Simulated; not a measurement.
Here is the system:

```xyz
2
Lattice="-0.0687 2.2743 2.2743 2.2056 0.0000 2.2056 2.2743 2.2743 -0.0687" Properties=species:S:1:pos:R:3 pbc="T T T"
N      3.3084     3.3924     3.3084
Ga     0.0000     0.0190     0.0000
```

No spin polarisation.

Method: plane-wave PAW DFT at the PBE level (unnamed code 420 eV), no spin-orbit coupling. Γ-centred 12×12×12 mesh, Fermi–Dirac width 0.05 eV.

Question: Predict the gap character, band gap and stress.

Answer: The gap character comes out as direct at Γ and the band gap comes out as 1.28 eV. The stress (xx, yy, zz, yz, xz, xy; compression positive) is (0.37, -0.01, 0.37, 0.00, 8.79, 0.00) GPa.

The cells carry an imposed strain or load. Stability against distortions was not tested. The cell was made from GaN in the zinc blende structure (space group F-43m, No. 216) by this change: tensor shear ε_xz = −3.02 %. This is not the structure that GaN has at room temperature and ambient pressure.
